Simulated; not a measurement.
Base system: Pb in the fcc (Cu type) structure (space group Fm-3m, No. 225; a = 5.0400 Å; relaxed with 0.1 eV smearing). Axes: x, y, z lie along the cube axes.

Level of theory: PBE, without spin-orbit coupling.

Perturbation: tensor shear ε_xy = +1.43 % (engineering shear γ = 0.0286); the atoms relax in the strained cell.

Question: What does the calculation give for the stress after the change?

Answer: The stress (xx, yy, zz, yz, xz, xy; compression positive) comes out as (0.0, 0.0, 0.0, 0.0, 0.0, -0.5) GPa.

Question: How does this affect the energy relative to the base?

Answer: The energy increases by 1.3 meV/atom.

Stability against distortions was not tested.
